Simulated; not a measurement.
# Effect of uniaxial strain ε_zz = +3.00 % on K

The parent structure is K in the bcc (W type) structure (space group Im-3m, No. 229; a = 5.288 Å; relaxed with 0.1 eV smearing). Axes: x, y, z lie along the cube axes.

Now apply this change: the cell is stretched by 3.00 % along z with no lateral relaxation; the atoms relax in the strained cell.

Computed with an electronic-structure code, PBE, PAW, cutoff 420 eV, no spin-orbit coupling. Settings: 18×18×18 k-points, 0.1 eV Fermi–Dirac smearing.

```csv
quantity,base,changed,shift
space group,Im-3m (No. 229),I4/mmm (No. 139),–
energy relative to the base (free energy F),0 meV/atom,+0.8 meV/atom,+0.8 meV/atom
"pressure (mean of the normal stresses, compression positive)",0.0 GPa,-0.1 GPa,-0.1 GPa
band gap,zero,zero,–
"stress (xx, yy, zz, yz, xz, xy; compression positive)",–,"(-0.1, -0.1, -0.1, 0.0, 0.0, 0.0) GPa",–
```

Final structure:

```
K
1.0
   -2.64404     2.64404     2.72336
    2.64404    -2.64404     2.72336
    2.64404     2.64404    -2.72336
K
1
Direct
  0.00000   0.00000   0.00000
```

Whether these cells are dynamically stable was not tested.
